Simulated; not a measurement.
## Hypothetical wurtzite GeSe, thickness series

Consider GeSe in the wurtzite structure (space group P6_3mc, No. 186; a = 4.790 Å, c = 5.863 Å; a hypothetical phase, not in the database extracts checked). Axes: x lies along a and z along c of the hexagonal cell.

Free-standing slabs (4 atom(s) a layer) normal to the y axis with 15 Å of vacuum; in-plane cell held at bulk.

Levels (PAW): PBE (420 eV, spin-orbit coupling left out); PBEsol (420 eV, no spin-orbit coupling).

The base cell above is that of PBE; each level relaxes its own structures. Gap shifts are slab minus bulk crystal at the same level.

```csv
case,"shift of the gap caused by the change, PBE","shift of the gap caused by the change, PBEsol"
1 layer,+0.28 eV,+0.53 eV
2 layers,-0.52 eV,-0.42 eV
3 layers,-0.45 eV,-0.29 eV
4 layers,-0.46 eV,-0.31 eV
```

PBE lies below PBEsol in every row, by 0.10 eV to 0.25 eV. They put the cases in the same order.

Stability against distortions was not tested. A zero or small gap of GeSe can be the functional's error rather than a property of the material.
